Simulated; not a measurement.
Starting structure for the (110) surface of rutile TiO2 in its 1x1 cell (cut with top plane O, bottom plane O), outermost plane spacing 1.28 Å in the ideal cut.

```
CELL_PARAMETERS angstrom
      2.96382     0.00000     0.00000
      0.00000     6.56689     0.00000
      0.00000     0.00000    32.00000
ATOMIC_POSITIONS crystal
  O  0.00000 0.00000 0.25479
  O  0.50000 0.69487 0.29478
  O  0.50000 0.30513 0.29478
  Ti 0.00000 0.50000 0.29478
  Ti 0.50000 0.00000 0.29478
  O  0.00000 0.00000 0.33477
  O  0.00000 0.50000 0.35740
  O  0.50000 0.19487 0.39739
  O  0.50000 0.80513 0.39739
  Ti 0.00000 0.00000 0.39739
  Ti 0.50000 0.50000 0.39739
  O  0.00000 0.50000 0.43738
  O  0.00000 0.00000 0.46001
  O  0.50000 0.69487 0.50000
  O  0.50000 0.30513 0.50000
  Ti 0.00000 0.50000 0.50000
  Ti 0.50000 0.00000 0.50000
  O  0.00000 0.00000 0.53999
  O  0.00000 0.50000 0.56262
  O  0.50000 0.19487 0.60261
  O  0.50000 0.80513 0.60261
  Ti 0.00000 0.00000 0.60261
  Ti 0.50000 0.50000 0.60261
  O  0.00000 0.50000 0.64260
  O  0.00000 0.00000 0.66523
  O  0.50000 0.69487 0.70522
  O  0.50000 0.30513 0.70522
  Ti 0.00000 0.50000 0.70522
  Ti 0.50000 0.00000 0.70522
  O  0.00000 0.00000 0.74521
```

Level of theory: PBE (plane waves to 420 eV, PAW).

Set-up: 30 atoms, O20Ti10, 15.7 Å thick at the start; mesh 9x4x1; 0.025 eV smearing; dipole correction on; all atoms relaxed; start symmetry kept, larger cells not searched; no spin, no spin-orbit, no U.

Question: Which atoms move most when this structure relaxes, how far, and what energy is gained?

Answer: the energy falls by 2.05 eV. Moves over a fifth of the largest (Å, atoms counted from 1):

```
atom    Δx     Δy     Δz
----  ----  -----  -----
Ti5   0.00   0.00  -0.21
Ti29  0.00   0.00   0.21
O2    0.00  -0.05  -0.18
O3    0.00   0.05  -0.18
O26   0.00  -0.05   0.18
O27   0.00   0.05   0.18
Ti4   0.00   0.00   0.15
Ti28  0.00   0.00  -0.15
Ti10  0.00   0.00  -0.13
Ti22  0.00   0.00   0.13
Ti11  0.00   0.00   0.07
Ti23  0.00   0.00  -0.07
```

Path of the relaxation:

```json
[
 {"step": "1", "E − E_final (eV)": "2.048", "largest force component (eV/Å)": "3.455"},
 {"step": "2", "E − E_final (eV)": "0.789", "largest force component (eV/Å)": "2.445"},
 {"step": "3", "E − E_final (eV)": "0.096", "largest force component (eV/Å)": "1.037"},
 {"step": "4", "E − E_final (eV)": "0.020", "largest force component (eV/Å)": "0.371"},
 {"step": "5", "E − E_final (eV)": "0.011", "largest force component (eV/Å)": "0.255"},
 {"step": "6", "E − E_final (eV)": "0.000", "largest force component (eV/Å)": "0.055"},
 {"step": "7", "E − E_final (eV)": "0.000", "largest force component (eV/Å)": "0.013"}
]
```
